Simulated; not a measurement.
Results of PBEsol (plane waves, PAW) for RhCl3 (C2/m, No. 12).

Numerical settings: plane-wave cutoff 500 eV, 8×8×8 k mesh, gaussian smearing 0.02 eV, no spin polarisation, scalar-relativistic PAW data made under PBE.

Cell (relaxed at this level):

```cif
data_Cl12Rh4
_chemical_formula_sum 'Rh4 Cl12'
_space_group_name_H-M_alt 'C2/m'
_space_group_IT_number 12
_space_group_name_Hall '-C 2y'
_cell_length_a 5.96160
_cell_length_b 10.32533
_cell_length_c 6.30442
_cell_angle_alpha 90.000
_cell_angle_beta 106.789
_cell_angle_gamma 90.000
loop_
_atom_site_label
_atom_site_type_symbol
_atom_site_symmetry_multiplicity
_atom_site_Wyckoff_symbol
_atom_site_fract_x
_atom_site_fract_y
_atom_site_fract_z
_atom_site_occupancy
Rh1 Rh 4 g 0.00000 0.16667 0.00000 1
Cl1 Cl 8 j 0.24121 0.32415 0.21406 1
Cl2 Cl 4 i 0.21373 0.00000 0.21424 1
```
(The calculation used a cell of 8 atoms; values per cell refer to that cell.)

### Question
Predict the band gap.

### Answer

- band gap = 1.52 eV (on the SCF k mesh)

Note: the cell comes from a level without a dispersion term, which matters for the spacing of layers, chains or molecules; the volume lies 6 % above that of the published cell; the cell has widely spaced layers and the level no dispersion term, so their spacing and the moduli can rest on weak binding.

Spin–orbit coupling is not included.

The result took very roughly 15 core-minutes.

The program is a quantum-chemistry and plane-wave code.
